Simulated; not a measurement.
NH3 on the 1x1 (110) surface of zinc-blende InP (cut with top plane In + P), one in a 2x1 cell, started at the site 'bridge In-P (span 5.2 Å)'

Host crystal: zinc-blende InP, with a band gap (PBE, scalar-relativistic without spin-orbit coupling).

Computed with PBE (plane waves to 420 eV, PAW).

Model: 24-atom slab, 8.9 Å thick at the start under the adsorbate (thin: gaps and levels are the slab's own), 3x4x1 mesh, Fermi-Dirac 0.01 eV, dipole correction, 8 atoms held, the rest relaxed; no symmetry held; no spin, no spin-orbit, no U, no dispersion correction. At the end it is bonded to In. In PBE it is, or lies within 0.03 eV of, the lowest of the starts that converged.

```yaml
adsorption energy against NH3(g): -0.91 eV
change_of_the_step_from_the_bottom_to_the_top_vacuum_level_against_the_clean_slab: -1.20 eV
energy_released_by_relaxation: 1.41 eV
height of the binding atom over the mean of the host atoms within 0.3 Å of the top one: 1.203 Å
nearest_host_atoms_of_the_binding_atom: In at 2.38 Å, P at 3.57 Å, P at 3.71 Å
largest_move_of_a_host_atom: 0.26 Å
note: in the relaxation the adsorbate left its starting site by 1.1 Å
cost: roughly 40 core-minutes
```

A negative adsorption energy means that the adsorbate is more stable on the surface than in its reference.
